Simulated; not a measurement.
Take BeS in the zinc blende structure (space group F-43m, No. 216) as the base.

```xyz
2
Lattice="0.0000 2.3982 2.3982 2.3982 0.0000 2.3982 2.3982 2.3982 0.0000" Properties=species:S:1:pos:R:3 pbc="T T T"
Be     0.0000     0.0000     0.0000
S      1.1991     1.1991     1.1991
```

Cartesian axes are those of the cell as printed.

Method: LDA, scalar-relativistic without spin-orbit coupling.

Strains are applied to the cell and any free atomic positions relax.

One change was made to it. Results:

The smallest direct gap decreases by 0.09 eV (5.49 eV → 5.40 eV); the electron mass becomes 0.79 mₑ along k, 0.29 mₑ across (at X) (base: 0.80 mₑ along k, 0.28 mₑ across (at X)); the pressure (mean of the normal stresses, compression positive) goes from zero to -2.87 GPa.

Question: What was done to the base?
A) uniaxial strain ε_zz = +1.50 %
B) uniaxial strain ε_zz = +3.00 %
C) uniaxial strain ε_zz = −2.50 %
D) uniaxial strain ε_zz = −1.50 %
E) uniaxial strain ε_zz = +2.00 %

Answer: B, uniaxial strain ε_zz = +3.00 %. For comparison, the electron mass in the other runs: uniaxial strain ε_zz = +2.00 % gives 0.79 mₑ along k, 0.28 mₑ across (at X); uniaxial strain ε_zz = −2.50 % gives 0.75 mₑ along k, 0.28 mₑ across (at X); uniaxial strain ε_zz = −1.50 % gives 0.77 mₑ along k, 0.28 mₑ across (at X); uniaxial strain ε_zz = +1.50 % gives 0.79 mₑ along k, 0.28 mₑ across (at X).

Effective masses come from finite differences of ±0.01 Å⁻¹. Along k means along the line from Γ to the band edge. Whether these cells are dynamically stable was not tested.
